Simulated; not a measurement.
A calculation on HfO₂ (Pnma, No. 62, 12 atoms in the cell; start mp-741; a measured phase of this formula has another space group) returned cohesive energy 7.90 eV/atom, band gap 3.93 eV.

Q: Which level of theory produced these numbers?
A) LDA
B) r²SCAN
C) r²SCAN+rVV10
D) PBEsol

A: C, r²SCAN+rVV10

The others give: r²SCAN 7.70 eV/atom, 3.98 eV; LDA 8.85 eV/atom, 3.24 eV; PBEsol 8.09 eV/atom, 3.29 eV.

Unless a cell is named, each level is at its own relaxed cell (LDA 9.52, PBEsol 9.79, r²SCAN 9.90, r²SCAN+rVV10 9.82 Å³/atom).

Levels without +SOC have no spin–orbit coupling; where heavier elements are present it shifts gaps, mostly down, and can invert bands. Density-functional gaps are differences of (generalised) Kohn–Sham levels.

Caveats: the relaxation could not lower the start's symmetry, so the cell can be a saddle point above a distorted one (r²SCAN, LDA, PBEsol, r²SCAN+rVV10). The program's density-functional and Hartree–Fock values are scalar-relativistic unless marked +SOC, with PAW data made under PBE.

A start named mp-… is a Materials Project structure, which need not be a measured phase.
